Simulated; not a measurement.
Consider this model of amorphous Si23O52 on polar orthorhombic HfO2 (001). Atoms 1 to 112 are the crystal's; the lateral cell is the crystal's, and c was relaxed.

```
CELL_PARAMETERS angstrom
     10.58774     0.00000     0.00000
      0.00000    10.13816     0.00000
      0.00000     0.00000    23.97861
ATOMIC_POSITIONS crystal
  Hf 0.27305 0.38726 0.04621
  Hf 0.02979 0.21948 0.02052
  Hf 0.26150 0.87323 0.04513
  Hf 0.01447 0.62067 0.04235
  Hf 0.76160 0.34938 0.04613
  Hf 0.50824 0.12023 0.04515
  Hf 0.76289 0.86811 0.05193
  Hf 0.52318 0.62305 0.03474
  Hf 0.48215 0.36178 0.14754
  Hf 0.22625 0.13284 0.14966
  Hf 0.47924 0.85156 0.14676
  Hf 0.21952 0.62444 0.14397
  Hf 0.97601 0.35748 0.14473
  Hf 0.73329 0.12851 0.14932
  Hf 0.98316 0.86121 0.15312
  Hf 0.72944 0.62390 0.14918
  Hf 0.26637 0.36185 0.25177
  Hf 0.01852 0.12113 0.24975
  Hf 0.26782 0.85605 0.25300
  Hf 0.01599 0.62109 0.25243
  Hf 0.76514 0.35627 0.25431
  Hf 0.51396 0.12269 0.25386
  Hf 0.76256 0.85719 0.25626
  Hf 0.51437 0.62293 0.25354
  Hf 0.48368 0.35704 0.36016
  Hf 0.22918 0.11998 0.35367
  Hf 0.47776 0.85754 0.36044
  Hf 0.23111 0.62218 0.36103
  Hf 0.98503 0.35620 0.35562
  Hf 0.72848 0.12455 0.36188
  Hf 0.98524 0.85159 0.35872
  Hf 0.73099 0.62070 0.35891
  Hf 0.26129 0.34488 0.45949
  Hf 0.01716 0.11721 0.45817
  Hf 0.25871 0.86816 0.47332
  Hf 0.02395 0.60684 0.47162
  Hf 0.77251 0.37998 0.46378
  Hf 0.50329 0.11718 0.46853
  Hf 0.76628 0.86401 0.45438
  Hf 0.50030 0.62332 0.46432
  O  0.44250 0.44839 0.02741
  O  0.11491 0.02993 0.01839
  O  0.39654 0.98629 0.01267
  O  0.19500 0.56474 0.04766
  O  0.95368 0.41723 0.04039
  O  0.68128 0.02644 0.01406
  O  0.90700 0.90228 0.00110
  O  0.69647 0.50918 0.00418
  O  0.12647 0.26529 0.09298
  O  0.37421 0.22457 0.08855
  O  0.11559 0.77942 0.09628
  O  0.38193 0.73380 0.07944
  O  0.62659 0.25968 0.09563
  O  0.87398 0.21030 0.09146
  O  0.62342 0.75994 0.09607
  O  0.87085 0.71259 0.08946
  O  0.30885 0.44946 0.13171
  O  0.05699 0.04022 0.14923
  O  0.30658 0.95962 0.12180
  O  0.04478 0.54254 0.13254
  O  0.79984 0.44625 0.12393
  O  0.56657 0.02064 0.11601
  O  0.81542 0.95336 0.12653
  O  0.56436 0.52985 0.12022
  O  0.11840 0.27275 0.19934
  O  0.36886 0.21943 0.19896
  O  0.11881 0.76625 0.20328
  O  0.36413 0.71928 0.19412
  O  0.61583 0.26061 0.20152
  O  0.86643 0.22152 0.19985
  O  0.61368 0.76129 0.20163
  O  0.86447 0.72210 0.20052
  O  0.43840 0.45221 0.22650
  O  0.19713 0.03842 0.23519
  O  0.43604 0.95197 0.22356
  O  0.18654 0.53453 0.22710
  O  0.93088 0.45122 0.22772
  O  0.68368 0.02766 0.22583
  O  0.93192 0.94604 0.23494
  O  0.68454 0.52881 0.22730
  O  0.13066 0.26136 0.30405
  O  0.38297 0.22260 0.30621
  O  0.13455 0.76130 0.30982
  O  0.38176 0.72031 0.30518
  O  0.63187 0.26050 0.30938
  O  0.88118 0.21602 0.30718
  O  0.62994 0.75934 0.30973
  O  0.88191 0.71689 0.30738
  O  0.31405 0.45436 0.33047
  O  0.06048 0.02615 0.33010
  O  0.31834 0.95293 0.32980
  O  0.06412 0.52560 0.32877
  O  0.81324 0.45159 0.33211
  O  0.56314 0.02632 0.33084
  O  0.80708 0.94849 0.33582
  O  0.56259 0.52480 0.32923
  O  0.11697 0.26057 0.40935
  O  0.35936 0.21379 0.41197
  O  0.10865 0.75100 0.42043
  O  0.35857 0.72663 0.41349
  O  0.60963 0.26227 0.41985
  O  0.86420 0.22089 0.41884
  O  0.60945 0.76146 0.41925
  O  0.86194 0.71332 0.41506
  O  0.42001 0.46185 0.43349
  O  0.17254 0.01532 0.42895
  O  0.42674 0.95065 0.43667
  O  0.17716 0.51349 0.43283
  O  0.94198 0.45044 0.43289
  O  0.66953 0.02740 0.43569
  O  0.92724 0.95529 0.43001
  O  0.66636 0.52040 0.43004
  Si 0.61576 0.98470 0.85847
  Si 0.63553 0.36331 0.72019
  Si 0.17612 0.16678 0.76291
  Si 0.06777 0.98731 0.84533
  Si 0.66200 0.20077 0.57798
  Si 0.42940 0.49165 0.81566
  Si 0.46663 0.21361 0.80175
  Si 0.23645 0.12386 0.56387
  Si 0.26779 0.60622 0.56772
  Si 0.71520 0.13489 0.96404
  Si 0.75138 0.64293 0.55102
  Si 0.54840 0.69521 0.89930
  Si 0.15454 0.47387 0.77309
  Si 0.02027 0.96286 0.57018
  Si 0.79543 0.98593 0.64947
  Si 0.04174 0.74299 0.77702
  Si 0.66246 0.72406 0.65616
  Si 0.41435 0.32486 0.57963
  Si 0.04613 0.91981 0.97503
  Si 0.49855 0.64512 0.71423
  Si 0.76024 0.62617 0.96318
  Si 0.22921 0.67199 0.69294
  Si 0.83793 0.94016 0.77612
  O  0.11026 0.32432 0.77708
  O  0.85371 0.54796 0.51900
  O  0.48524 0.62177 0.84516
  O  0.36347 0.71441 0.72529
  O  0.60700 0.24051 0.98522
  O  0.13427 0.56290 0.53856
  O  0.82430 0.00915 0.71515
  O  0.11868 0.76587 0.71778
  O  0.91923 0.92082 0.61876
  O  0.89486 0.79028 0.76841
  O  0.76569 0.64035 0.61981
  O  0.58374 0.23854 0.75431
  O  0.70443 0.06742 0.90353
  O  0.74339 0.29444 0.53612
  O  0.17052 0.30396 0.98501
  O  0.09231 0.85526 0.52808
  O  0.33776 0.20955 0.76819
  O  0.13374 0.78949 0.98692
  O  0.68428 0.74641 0.99498
  O  0.32181 0.02034 0.52651
  O  0.55451 0.30260 0.60810
  O  0.19973 0.51810 0.70907
  O  0.49648 0.49829 0.74839
  O  0.60726 0.60532 0.53266
  O  0.58660 0.09069 0.54203
  O  0.46835 0.66709 0.95601
  O  0.91052 0.62688 0.96960
  O  0.04869 0.58555 0.79227
  O  0.69925 0.93940 0.80543
  O  0.64151 0.70800 0.72571
  O  0.13378 0.04542 0.60122
  O  0.47931 0.35105 0.83970
  O  0.84730 0.21401 0.97925
  O  0.34641 0.69636 0.52074
  O  0.04428 0.98091 0.91332
  O  0.52296 0.64837 0.64587
  O  0.74838 0.12978 0.62575
  O  0.16387 0.21936 0.51523
  O  0.94359 0.06878 0.53074
  O  0.24430 0.68677 0.62569
  O  0.50447 0.08557 0.83872
  O  0.77814 0.79520 0.52976
  O  0.27930 0.50324 0.81281
  O  0.93046 0.02370 0.81689
  O  0.41896 0.28686 0.51273
  O  0.55513 0.85395 0.88693
  O  0.31611 0.21839 0.60650
  O  0.10421 0.83570 0.82560
  O  0.67783 0.88002 0.64284
  O  0.16885 0.09997 0.83121
  O  0.35438 0.47323 0.58071
  O  0.69330 0.62822 0.90182
```

Calculation: PBE, scalar-relativistic without spin-orbit coupling (plane waves to 420 eV, PAW).

The film was packed at random, melted and quenched on the CHGNet potential while the crystal's atoms were held, annealed with the faces free, and all was then relaxed with DFT. O atoms were pushed apart under 1.9 Å during the dynamics, to hinder bonds among them. The hot cell started wider than the set density and was brought back towards it in steps. It is the lowest in DFT energy of 8 quenches. It is a model cell: composition and starting density were chosen by hand. No dispersion term was used.

Neighbours within Hf-Hf 3.34 Å, Hf-O 2.70 Å, Hf-Si 2.89 Å, O-O 1.58 Å, O-Si 1.94 Å, Si-Si 2.60 Å count as bonded. Two cations that share two anions don't count as bonded, nor two that share one unless they lie closer than Hf-Hf 3.25 Å, Hf-Si 2.81 Å, Si-Si 2.38 Å.

### Question
Which bonds join crystal and film, and how many per nm² of interface (two interfaces a cell)?

### Answer
Hf-O: 29 (13.5 per nm²), O-Si: 4 (1.9 per nm²).

### Question
Give the coordination and bond lengths of the film's atoms.

### Answer

```yaml
Mean coordination of O: 2.17 (43 with 2, 9 with 3)
Mean coordination of Si by anions: 3.83 (1 with 1, 1 with 3, 21 with 4)
Mean O-Si bond: 1.647 Å (spread 0.037 Å)
Bond angle at O: mean 124.0°, spread 18.0°
Bond angle at Si: mean 109.1°, spread 6.0°
```

### Question
How many Si atoms have 0, 1, 2, 3 and 4 or more oxygen neighbours?

### Answer
1: 1, 3: 1, 4: 21.
